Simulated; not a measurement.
Take MoTe₂ in the 2H-MoS2 type structure (space group P6_3/mmc, No. 194; a = 3.4966 Å, c = 13.6958 Å; layered, stacked along the Cartesian z axis) as the base.

One thing is altered: a free-standing slab of 3 layers (9 atoms, 3 a layer) is cut normal to the stacking axis, with 15 Å of vacuum and the in-plane cell relaxed.

Levels (PAW): PBE-D3(BJ) (420 eV, without spin-orbit coupling); r2SCAN (500 eV, no spin-orbit coupling); HSE06 (420 eV, spin-orbit coupling left out); PBE+SOC (420 eV, spin-orbit coupling included).

One geometry, relaxed with PBE-D3(BJ), under each level:

The valence-band top lists the three highest levels at Γ (Kramers pairs under SOC), from the VBM.

| level | band gap | lowest conduction level above the VBM at special points | valence-band top at Γ |
|---|---|---|---|
| PBE-D3(BJ) | 0.72 eV | K 1.01 eV; M 1.29 eV; Γ 2.90 eV | 0.00, -0.07, -0.96 eV |
| r2SCAN | 0.86 eV | K 1.11 eV; M 1.39 eV; Γ 3.02 eV | – |
| HSE06 | 1.12 eV | K 1.44 eV; M 1.77 eV; Γ 3.48 eV | – |
| PBE+SOC | 0.74 eV | K 0.97 eV; M 1.27 eV; Γ 2.54 eV | 0.00, -0.10, -0.89 eV |

Single points use the geometry relaxed with PBE-D3(BJ). HSE06 was sampled on its mesh, a few special points and the semilocal edge points, so its gap is an upper bound. The spin-orbit shifts are approximate. Spin-orbit coupling, missing from the scalar runs, can matter with Te. Whether these cells are dynamically stable was not tested. The D3 term's C6 switches between coordination references near this geometry, which can add small steps to energies. k-point labels follow each cell's own Brillouin zone.
